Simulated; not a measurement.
Input and output of a self-consistent single point for LaBi (I4mm, 2 atoms in the cell) (unnamed code).

Method of the run: PBEsol, default PAW files made with PBE (plane waves; the unnamed code).

The change in words: lattice scaled by 0.98; basis.ecutwfc: 30.9 Ry → 10.7 Ry. Reference geometry:
```xyz
2
Lattice="0.0000 3.3483 3.3483 3.3483 0.0000 3.3483 3.3483 3.3483 0.0000" Properties=species:S:1:pos:R:3 pbc="T T T"
La     3.3483     3.3483     3.3983
Bi     0.0000     0.0000     0.0000
```

Reference input (self-consistent single point, DFT, PBEsol, plane waves, default PAW files made with PBE): basis.ecutwfc = 30.9 Ry; kpoints.mp_grid.grid = 9 9 9; hamiltonian.xc = pbesol; hamiltonian.pseudopotentials = {kind: paw} (the program's default PAW files); scf.occupations.method = gaussian; scf.occupations.width = 0.0073 Ry. This run's input differs from it in these lines:

Unnamed-code input:
```diff
@@ -3,10 +3,10 @@
   lattice:
-    - [0.00000000, 3.34825800, 3.34825800]
-    - [3.34825800, 0.00000000, 3.34825800]
-    - [3.34825800, 3.34825800, 0.00000000]
+    - [0.00000000, 3.28129300, 3.28129300]
+    - [3.28129300, 0.00000000, 3.28129300]
+    - [3.28129300, 3.28129300, 0.00000000]
   atoms:
-    - { symbol: La, position_ang: [3.34825800, 3.34825800, 3.39826088] }
+    - { symbol: La, position_ang: [3.28129300, 3.28129300, 3.33029583] }
     - { symbol: Bi, position_ang: [0.00000000, 0.00000000, 0.00000000] }
 basis:
-  ecutwfc: 30.9 Ry
+  ecutwfc: 10.7 Ry
 kpoints:
```

Output (repeated stretches shortened):

```
SCF iter   1: F=—  HF=-18330.701607 eV  |F-HF|=—  |Δ(HF+E_count)|=         —  Δρ=2.11e-1  dr2=2.03e1  ethr=1.77e-3  ⟨swp⟩=5.6  Hψ=6374  notcnv=0
all-band conjugate gradients solve this SCF's bands
preconditioner: auto → Kerker (q_TF=auto, 2.310 Å⁻¹)
SCF iter   2: F=—  HF=-18322.983014 eV  |F-HF|=—  |Δ(HF+E_count)|=    7.72e0  Δρ=1.03e-1  dr2=4.45e0  ethr=1.77e-3  ⟨swp⟩=3.0  Hψ=3548  notcnv=0  defer=1
   [... lines left out ...]
SCF iter   5: F=—  HF=-18320.667545 eV  |F-HF|=—  |Δ(HF+E_count)|=   8.76e-3  Δρ=3.40e-4  dr2=6.35e-5  ethr=8.24e-5  ⟨swp⟩=2.1  Hψ=1938  notcnv=0  defer=1
SCF iter   6: F=—  HF=-18320.667208 eV  |F-HF|=—  |Δ(HF+E_count)|=   3.36e-4  Δρ=8.04e-5  dr2=2.23e-6  ethr=2.44e-7  ⟨swp⟩=2.1  Hψ=1804  notcnv=0  defer=1
SCF iter   7: F=—  HF=-18320.667213 eV  |F-HF|=—  |Δ(HF+E_count)|=   4.84e-6  Δρ=1.14e-5  dr2=8.29e-8  ethr=3.85e-10  ⟨swp⟩=5.9  Hψ=5609  notcnv=0
SCF iter   8: F=-18320.667213 eV  HF=-18320.667213 eV  |F-HF|=1.26e-8  |Δ(HF+E_count)|=   2.62e-8  Δρ=3.34e-6  dr2=1.52e-8  ethr=3.19e-10  ⟨swp⟩=3.4  Hψ=3505  notcnv=0
SCF 1 converged in 8 iterations: F = -18320.667213 eV  dr2 = 1.52e-8
Free energy (F): -18320.667213 eV
Internal energy: -18320.665974 eV  (E = F + TS)
E sigma→0 (E₀):  -18320.666593 eV
Entropy (-TS):   -0.001239 eV (-0.620 meV/atom)
Fermi energy:    10.614996 eV
--- Forces (eV/Å), atoms counted from 1 ---
  atom   1  La     0.00000000     0.00000000     0.21608164
  atom   2  Bi    -0.00000000     0.00000000    -0.21677332
--- Stress (GPa, compression-positive) ---
        8.961260       0.000000       0.000000
        0.000000       8.961260       0.000000
        0.000000       0.000000       7.778383
  P = ⅓ Tr σ = 8.5670 GPa (85.670 kbar)
  The stress holds the Pulay correction. Without it, at fixed plane waves, as pw.x and ABINIT print it: P = -701.4586 GPa
```

The run converged in 8 iterations. Against the reference run the free energy rises by 42.3 eV/atom, the pressure goes from -2.87 to 8.57 GPa and the largest force goes from 0.141 to 0.217 eV/Å.

The starting cell comes from a database of computed structures (which also holds hypothetical and non-ambient phases and stackings), without a prior relaxation at this level. Its lattice was rescaled by up to half a per cent. One atom was moved a little off its site on purpose. For this run, on top of that: lattice scaled by 0.98. The unnamed code's pressure includes its estimate of the finite-basis (Pulay) stress. Without the estimate this run gives -701.46 GPa. The cutoff lies far below the one recommended for these files, so this run's energy, pressure and forces aren't physical results: the rise in energy comes almost wholly from the too small basis, not from the compression, and the pressure is what remains after a Pulay correction of hundreds of GPa. The force on the displaced La atom even changes sign, from -0.141 eV/Å along z (back towards its site) in the reference run to 0.216 eV/Å (away from it) here.
